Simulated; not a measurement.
System: antifluorite Na₂O. Method: HSE06-D3(BJ) (plane waves, PAW).

Settings: plane-wave cutoff 460 eV, 8×8×8 k mesh, Fermi–Dirac smearing 0.01 eV, scalar-relativistic PAW data made under PBE.

Properties against volume:

| V (Å³/atom) | P (GPa) | direct gap at Γ (eV) | smallest gap on the k mesh (eV) |
|---|---|---|---|
| 12.311 | 3.49 | 4.089 | 4.075 |
| 12.602 | 1.81 | 3.967 | 3.955 |
| 12.959 | 0.00 | 3.825 | 3.815 |
| 13.283 | -1.42 | 3.702 | 3.694 |
| 13.607 | -2.66 | 3.586 | 3.580 |

A straight line through the gaps at Γ against ln V gives a volume deformation potential dE_g(Γ)/d ln V of -5.0 eV: the gap at Γ widens under compression.

The program is a quantum-chemistry and plane-wave code.
